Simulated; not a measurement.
A periodic model of amorphous Hf27O45N6: The frame is taken from the quench, at a set temperature of 300 K (mean kinetic temperature of the stretch 353 K), run with the CHGNet potential and a short-range wall. O and N atoms were pushed apart under 1.9 Å during the dynamics, to hinder bonds among them. The volume is set by the preparation, not predicted. It is a model cell: composition and starting density were chosen by hand, and all elements were melted together. The stretch lasted under a few ps.

```
Hf9N2O15
1.0
    9.91183     0.00000     0.00000
    0.00000     9.91183     0.00000
    0.00000     0.00000     9.91183
Hf O N
27 45 6
Direct
  0.36821   0.13448   0.34836
  0.51258   0.75143   0.71209
  0.03585   0.04100   0.36521
  0.41374   0.93945   0.96156
  0.09840   0.46635   0.65465
  0.53325   0.62859   0.05792
  0.98197   0.38687   0.28637
  0.94223   0.28703   0.89963
  0.80924   0.56066   0.79476
  0.69981   0.02161   0.31215
  0.82430   0.64492   0.46217
  0.46374   0.40607   0.65911
  0.83956   0.27352   0.58467
  0.82880   0.90991   0.59227
  0.87223   0.73989   0.14106
  0.11009   0.83035   0.84022
  0.57024   0.11187   0.70585
  0.80894   0.00901   0.93640
  0.52355   0.75575   0.35145
  0.20736   0.75971   0.55526
  0.59683   0.40602   0.31613
  0.56185   0.23442   0.02038
  0.17561   0.14330   0.09064
  0.22715   0.14213   0.67160
  0.18712   0.81529   0.17376
  0.16253   0.52365   0.99799
  0.27655   0.48121   0.35551
  0.30881   0.30432   0.25214
  0.63506   0.27739   0.60005
  0.44248   0.57794   0.26277
  0.62133   0.91657   0.66353
  0.20494   0.94899   0.99540
  0.22135   0.00227   0.25198
  0.65877   0.71996   0.19861
  0.63258   0.58750   0.44241
  0.14661   0.94499   0.66735
  0.39301   0.79324   0.11680
  0.41297   0.78443   0.52312
  0.19211   0.13383   0.46676
  0.99648   0.88313   0.22865
  0.75666   0.94489   0.13047
  0.20357   0.71409   0.36060
  0.78594   0.71737   0.65809
  0.42512   0.14600   0.55647
  0.98296   0.82217   0.48524
  0.58239   0.41859   0.10851
  0.13109   0.31673   0.99670
  0.77377   0.36299   0.79917
  0.13020   0.50028   0.19795
  0.77087   0.21770   0.02581
  0.37055   0.04770   0.77620
  0.58414   0.20150   0.29436
  0.55940   0.78057   0.92096
  0.49883   0.95752   0.32068
  0.34814   0.55292   0.97879
  0.76337   0.63166   0.97625
  0.09524   0.67913   0.69719
  0.44557   0.38515   0.44541
  0.79641   0.36527   0.37843
  0.50239   0.28802   0.82928
  0.56999   0.56052   0.74202
  0.91424   0.87950   0.81140
  0.10629   0.39397   0.44884
  0.01965   0.25730   0.70007
  0.26932   0.33900   0.71247
  0.90942   0.60271   0.27816
  0.27665   0.54967   0.56325
  0.78780   0.11246   0.71807
  0.32724   0.79009   0.78988
  0.88599   0.48631   0.59579
  0.60202   0.05671   0.91034
  0.99772   0.09415   0.95712
  0.03081   0.20018   0.22751
  0.40757   0.11150   0.08310
  0.72868   0.83853   0.41021
  0.00449   0.48858   0.85273
  0.06218   0.72198   0.02464
  0.85303   0.08220   0.46099
```

Method: PBE, scalar-relativistic without spin-orbit coupling (plane waves to 420 eV, PAW). Sampling: the zone centre alone; Fermi-Dirac width 0.02 eV; no spin polarisation.

**Question.** What static pressure (without the ions' kinetic part) does the frame have on this sampling and cutoff?

**Answer.** 1.96 GPa

**Question.** Which atoms bear the largest forces, and how large is the r.m.s. force component?

**Answer.** Hf13 (2.57 eV/Å along [-0.91, -0.38, 0.17]), Hf24 (2.37 eV/Å along [0.52, -0.57, -0.64]), Hf14 (2.31 eV/Å along [0.01, 0.79, 0.61]), Hf1 (2.25 eV/Å along [0.97, -0.10, -0.21]), Hf15 (2.02 eV/Å along [-0.89, 0.25, -0.39]), Hf20 (1.93 eV/Å along [0.30, 0.90, -0.31]), O34 (1.93 eV/Å along [-0.21, -0.73, -0.65]), O68 (1.89 eV/Å along [0.36, -0.75, 0.55]). The r.m.s. component is 0.72 eV/Å.
